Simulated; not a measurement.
Consider CsPbCl3 in the cubic perovskite structure (space group Pm-3m, No. 221; a = 5.7356 Å). Axes: x, y, z lie along the cube axes.

Computed with PBE, without spin-orbit coupling.

Strains are applied to the cell and any free atomic positions relax; under biaxial strain the out-of-plane vector relaxes too.

One change was made to it. Results:

The energy grows by 3.5 meV/atom; the electron mass amounts to 0.24 mₑ out of plane, 0.35 mₑ in plane (at R); the band gap falls by 0.07 eV (2.21 eV → 2.14 eV).

Name the change that was made.
A) biaxial strain +1.50 %, plane normal [111], relaxed out of plane
B) biaxial strain +2.50 %, plane normal [111], relaxed out of plane
C) biaxial strain +1.00 %, plane normal [111], relaxed out of plane
D) biaxial strain +2.00 %, plane normal [111], relaxed out of plane

B, biaxial strain +2.50 %, plane normal [111], relaxed out of plane. For comparison, the energy relative to the base in the other runs: biaxial strain +1.50 %, plane normal [111], relaxed out of plane gives +1.2 meV/atom; biaxial strain +2.00 %, plane normal [111], relaxed out of plane gives +2.2 meV/atom; biaxial strain +1.00 %, plane normal [111], relaxed out of plane gives +0.6 meV/atom.

With Pb present, leaving out spin-orbit coupling can change the band edges. Masses are band curvatures over ±0.01 Å⁻¹ around the edge. Whether these cells are dynamically stable was not tested. Many cubic perovskites are stable only at high temperature; tilts and polar distortions were not tested. This is not the structure that CsPbCl3 has at room temperature and ambient pressure.
